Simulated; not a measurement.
# AlN, response to strain

Take AlN in the zinc blende structure (space group F-43m, No. 216) as the base.

```
AlN
1.0
    0.00000     2.20161     2.20161
    2.20161     0.00000     2.20161
    2.20161     2.20161     0.00000
N Al
1 1
Direct
  0.75000   0.75000   0.75000
  0.00000   0.00000   0.00000
```

Cartesian axes are those of the cell as printed.

Strains are applied to the cell and any free atomic positions relax; under biaxial strain the out-of-plane vector relaxes too; under stress the whole cell relaxes.

Level of theory: PBE, without spin-orbit coupling.

Notes on the quantities. pressure: mean of the normal stresses, compression positive; energy relative to the base: free energy F.

| change | pressure | band gap | energy relative to the base | shortest interatomic distance |
|---|---|---|---|---|
| base | 0.00 GPa | 3.31 eV | 0 meV/atom | 1.907 Å |
| biaxial strain +1.21 %, plane normal [001], relaxed out of plane | -2.09 GPa | 3.17 eV | +2.6 meV/atom | 1.914 Å |
| biaxial strain +2.21 %, plane normal [001], relaxed out of plane | -3.64 GPa | 3.07 eV | +8.3 meV/atom | 1.920 Å |
| biaxial strain +2.35 %, plane normal [111], relaxed out of plane | -6.83 GPa | 3.12 eV | +17 meV/atom | 1.911 Å |
| isotropic strain −1.17 % | 7.28 GPa | 3.33 eV | +8.2 meV/atom | 1.884 Å |
| uniaxial strain ε_yy = −1.47 % | 2.92 GPa | 3.24 eV | +2.0 meV/atom | 1.897 Å |
| uniaxial strain ε_yy = +1.31 % | -2.46 GPa | 3.27 eV | +1.6 meV/atom | 1.915 Å |
| tensor shear ε_yz = +3.77 % | 0.40 GPa | 2.83 eV | +34 meV/atom | 1.885 Å |
| tensor shear ε_xy = −2.45 % | 0.16 GPa | 3.04 eV | +14 meV/atom | 1.893 Å |
| uniaxial stress, 8 GPa compression along z | – | 2.95 eV | +17 meV/atom | 1.899 Å |

Stability under load was not tested beyond the relaxation. This is not the structure that AlN has at room temperature and ambient pressure.
